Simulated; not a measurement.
A geometry from early in the relaxation of the (21-32) surface of hcp Re in its 1x1 cell, outermost plane spacing 0.56 Å in the ideal cut.

```
CELL_PARAMETERS angstrom
      5.27108     0.00000     0.00000
      2.34772     6.73694     0.00000
      0.00000     0.00000    27.00000
ATOMIC_POSITIONS crystal
  Re 0.60660 0.66025 0.30879
  Re 0.07658 0.72782 0.32618
  Re 0.31354 0.01476 0.33608
  Re 0.77256 0.10302 0.35490
  Re 0.00301 0.39726 0.36336
  Re 0.46277 0.49122 0.38328
  Re 0.69628 0.77705 0.39511
  Re 0.15750 0.86553 0.41438
  Re 0.39084 0.15346 0.42643
  Re 0.85160 0.24066 0.44698
  Re 0.08148 0.53150 0.45821
  Re 0.54243 0.61842 0.47874
  Re 0.77558 0.91012 0.48976
  Re 0.23723 0.99500 0.51024
  Re 0.47038 0.28671 0.52126
  Re 0.93134 0.37362 0.54179
  Re 0.16122 0.66446 0.55302
  Re 0.62198 0.75167 0.57357
  Re 0.85532 0.03959 0.58562
  Re 0.31653 0.12808 0.60489
  Re 0.55004 0.41391 0.61672
  Re 0.00981 0.50787 0.63664
  Re 0.24025 0.80211 0.64510
  Re 0.69928 0.89037 0.66392
  Re 0.93623 0.17731 0.67382
  Re 0.40622 0.24487 0.69121
```

Set-up: 26 atoms, 10.7 Å thick at the start; mesh 8x6x1; 0.1 eV smearing; dipole correction on; one frame; symmetry of the start imposed; no spin, no spin-orbit, no U.

Task: Which of the free atoms feel forces over three tenths of the largest with PBE, and what are they?

Result: 

| atom | Fx (eV/Å) | Fy | Fz |
|---|---|---|---|
| Re7 | 0.04 | -0.12 | 0.72 |
| Re20 | -0.05 | 0.12 | -0.72 |
| Re5 | 0.18 | -0.57 | 0.05 |
| Re22 | -0.18 | 0.57 | -0.05 |
| Re1 | -0.16 | 0.54 | -0.08 |
| Re26 | 0.16 | -0.54 | 0.08 |
| Re8 | 0.13 | 0.01 | 0.33 |
| Re9 | -0.15 | 0.23 | 0.24 |
| Re18 | 0.15 | -0.23 | -0.24 |
| Re19 | -0.13 | -0.01 | -0.33 |
| Re11 | -0.26 | -0.13 | 0.19 |
| Re16 | 0.26 | 0.13 | -0.19 |
